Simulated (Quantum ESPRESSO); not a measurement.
Input and output of a self-consistent single point for a (001) slab of KBr (cut from a parent of space group no. 225; 4 atoms in the cell) (Quantum ESPRESSO).

Method of the run: PBE, GBRV 1.5 ultrasoft (PBE) pseudopotentials (plane waves; Quantum ESPRESSO).

```
KBr
1.0
    4.64357     0.00000     0.00000
   -4.64357     4.64357     0.00000
    0.00000     0.00000    17.28349
Br K
2 2
Cartesian
 -2.32179   2.32179  10.28349
  0.00000   0.00000   7.00001
  0.00000   0.00000  10.28349
 -2.32179   2.32179   7.00001
```

Reference input (self-consistent single point, DFT, PBE, plane waves, GBRV 1.5 ultrasoft (PBE) pseudopotentials): ecutwfc = 40 Ry; ecutrho = 200 Ry; occupations = smearing; smearing = fd; degauss = 0.000734986 Ry; mixing_mode = local-TF; potentials = {Br: br_pbe_v1.4.uspp.F.UPF, K: k_pbe_v1.4.uspp.F.UPF}; K_POINTS = automatic 3 3 1 0 0 0; conv_thr = 1e-09 Ry; mixing_beta = 0.2. This run's input differs from it in these lines:

```diff
@@ -12,4 +12,4 @@
    ntyp = 2,
-   ecutwfc = 40,
-   ecutrho = 200,
+   ecutwfc = 80,
+   ecutrho = 400,
    occupations = 'smearing',
```

Log, with long lists cut:

```
     Self-consistent Calculation

     iteration #  1     ecut=    80.00 Ry     beta= 0.20

---- Real-time Memory Report at c_bands before calling an iterative solver
          1144 MiB given to the printing process from OS
           243 MiB allocation reported by mallinfo(arena+hblkhd)
------------------

     Threshold (ethr) on eigenvalues was too large:
     Diagonalizing with lowered threshold

---- Real-time Memory Report at c_bands before calling an iterative solver
          1224 MiB given to the printing process from OS
           271 MiB allocation reported by mallinfo(arena+hblkhd)
------------------

   [... lines left out ...]
          1315 MiB given to the printing process from OS
           369 MiB allocation reported by mallinfo(arena+hblkhd)
------------------

     negative rho (up, down):  1.791E-04 0.000E+00

     total energy              =    -208.17610004 Ry
     estimated scf accuracy    <          1.7E-09 Ry

     iteration # 21     ecut=    80.00 Ry     beta= 0.20

---- Real-time Memory Report at c_bands before calling an iterative solver
          1315 MiB given to the printing process from OS
           369 MiB allocation reported by mallinfo(arena+hblkhd)
------------------

     negative rho (up, down):  1.756E-04 0.000E+00
     End of self-consistent calculation

     the Fermi energy is    -0.3603 ev

!    total energy              =    -208.17610022 Ry
     estimated scf accuracy    <          8.9E-10 Ry
     smearing contrib. (-TS)   =       0.00000000 Ry
     internal energy E=F+TS    =    -208.17610022 Ry

     convergence has been achieved in  21 iterations

     negative rho (up, down):  1.756E-04 0.000E+00

     Forces acting on atoms (cartesian axes, Ry/au):

     atom    1 type  1   force =     0.00000000    0.00000000    0.00377208
     atom    2 type  1   force =     0.00000000    0.00000000   -0.00377208
     atom    3 type  2   force =     0.00000000    0.00000000   -0.00112112
     atom    4 type  2   force =     0.00000000   -0.00000000    0.00112112

     Total force =     0.005565     Total SCF correction =     0.000034

     negative rho (up, down):  1.756E-04 0.000E+00
          total   stress  (Ry/bohr**3)                   (kbar)     P=        0.65
   0.00000347   0.00000000   0.00000000            0.51        0.00        0.00
   0.00000000   0.00000347   0.00000000            0.00        0.51        0.00
   0.00000000   0.00000000   0.00000625            0.00        0.00        0.92

   JOB DONE.
```

The run converged in 21 iterations. Against the reference run the free energy drops by 22.1 meV/atom, the largest force hardly changes (0.098 to 0.097 eV/Å) and the gap on the mesh hardly changes (4.378 to 4.372 eV). The full log also holds: “c_bands:  1 eigenvalues not converged”.

The starting cell has typed, rounded lattice constants, without a prior relaxation at this level. The slab is cut from that crystal, and its faces are unrelaxed. Its lattice was rescaled by up to half a per cent. Spin polarisation is off, which suits this closed-shell ionic slab; a gap of a slab can lie between surface states.

Cost on one core of a shared machine: roughly 7 min.
